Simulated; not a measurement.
## What two layers a cell, second turned by 180° and shifted by a/√3 the other way, start P6_3/mmc does to hypothetical P6_3/mmc SnS2

Start from SnS2 in the 2H-MoS2 type structure (space group P6_3/mmc, No. 194; a = 3.589 Å, c = 11.889 Å; a hypothetical phase, not in the database extracts checked; layered, stacked along the Cartesian z axis).

The change: the layers are restacked (two layers a cell, second turned by 180° and shifted by a/√3 the other way, start P6_3/mmc; a/√3 is a third of the long diagonal of a hexagonal layer's cell, and shifts in brackets are in units of the in-plane vectors) and relaxed. In the changed cell the Sn atoms of successive layers lie directly above one another, while in the base each Sn lies above S atoms of the next layer.

Computed with PBE-D3(BJ), PAW, 420 eV (without spin-orbit coupling). k-mesh 15×15×4 (Γ-centred); smearing 0.05 eV (Fermi–Dirac).

| quantity | base | changed | shift |
|---|---|---|---|
| volume per atom | 22.10 Å³ | 21.94 Å³ | -0.16 Å³ |
| density | 4.58 g/cm³ | 4.61 g/cm³ | +0.03 g/cm³ |
| lattice parameter a | 3.589 Å | 3.594 Å | +0.005 Å |
| c/a ratio | 3.313 | 3.276 | -0.037 |
| shortest interatomic distance | 2.626 Å | 2.627 Å | +0.001 Å |
| energy relative to the base (σ→0) (to 0.01 eV only) | 0.00 eV/atom | -0.01 eV/atom | -0.01 eV/atom |
| band gap | zero | 0.19 eV | – |
| gap character (in this cell's own zone, which can be folded) | absent | indirect, K–Γ (53 % along) → close to M, on the Γ–M line | – |

No phonon test of stability was made. All final runs are without spin polarisation. A zero or small gap of SnS2 can be the functional's error rather than a property of the material.
